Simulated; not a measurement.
A structure of InS on InS (facing S atop S, which symmetry holds and which is mostly a maximum against sliding; InS a predicted or substrate-bound sheet, here free) off equilibrium:

```yaml
crystal:
  lattice:
    - [3.87341, 0.00000, 0.00000]
    - [-1.93670, 3.35447, 0.00000]
    - [0.00000, 0.00000, 31.70000]
  atoms:
    - { symbol: S, position: [0.66667, 0.33333, 0.28391] }
    - { symbol: In, position: [0.33333, 0.66667, 0.32145] }
    - { symbol: In, position: [0.33333, 0.66667, 0.41041] }
    - { symbol: S, position: [0.66667, 0.33333, 0.44795] }
    - { symbol: S, position: [0.66667, 0.33333, 0.55205] }
    - { symbol: In, position: [0.00000, 0.00000, 0.58959] }
    - { symbol: In, position: [0.00000, 0.00000, 0.67855] }
    - { symbol: S, position: [0.66667, 0.33333, 0.71609] }
```

Computed with PBE+D3(BJ) (plane waves to 420 eV, PAW). Scalar-relativistic, without spin–orbit coupling. Its k-point mesh 9×9×1, Fermi–Dirac width 0.01 eV. A dipole correction is on.

Problem. What forces act on the atoms (eV/Å, in the order given)?

Solution. 
```json
[
 {"atom": "S1", "Fx": "0.000", "Fy": "0.000", "Fz": "-0.028"},
 {"atom": "In2", "Fx": "0.000", "Fy": "0.000", "Fz": "0.133"},
 {"atom": "In3", "Fx": "0.000", "Fy": "0.000", "Fz": "-0.163"},
 {"atom": "S4", "Fx": "0.000", "Fy": "0.000", "Fz": "-0.119"},
 {"atom": "S5", "Fx": "0.000", "Fy": "0.000", "Fz": "0.119"},
 {"atom": "In6", "Fx": "0.000", "Fy": "0.000", "Fz": "0.163"},
 {"atom": "In7", "Fx": "0.000", "Fy": "0.000", "Fz": "-0.133"},
 {"atom": "S8", "Fx": "0.000", "Fy": "0.000", "Fz": "0.028"}
]
```
